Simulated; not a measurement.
Start from AgI (space group P6_3mc, No. 186; a = 4.4352 Å, c = 14.6108 Å; a layered polymorph of I-Ag-Ag-I sheets stacked along the Cartesian z axis, not the common wurtzite β-AgI, which has the same space group).

Calculations: PBE-D3(BJ), without spin-orbit coupling.

Before the change:

```
Quantity                           Result
-----------------------------  ----------
Band gap                          1.45 eV
Shortest interatomic distance     2.876 Å
Density                        6.27 g/cm³
```

The change: the layers are restacked (one layer a cell, next layer shifted by a/√3 one way, start R-3m; a/√3 is a third of the long diagonal of a hexagonal layer's cell, and shifts in brackets are in units of the in-plane vectors) and relaxed.

Starting cell:

```xyz
4
Lattice="-2.2176 -3.8410 0.0000 -4.4352 0.0000 0.0000 -2.2176 -1.2803 -7.3054" Properties=species:S:1:pos:R:3 pbc="T T T"
I     -4.4352    -2.5607     0.0000
Ag    -2.2176    -1.2803    -5.9879
Ag    -6.6528    -3.8410    -4.4221
I     -2.2176    -1.2803    -3.1119
```

Question: Predict the new band gap, energy relative to the base, shortest interatomic distance and density.

Answer: The band gap drops by 0.014 eV to 1.43 eV; the energy decreases by 1 meV/atom; the shortest interatomic distance is nearly the same (2.876 Å against 2.875 Å); the density rises by 0.035 g/cm³, from 6.27 g/cm³ to 6.30 g/cm³.

Spin-orbit coupling, missing from the scalar runs, can matter with I. Whether these cells are dynamically stable was not tested.
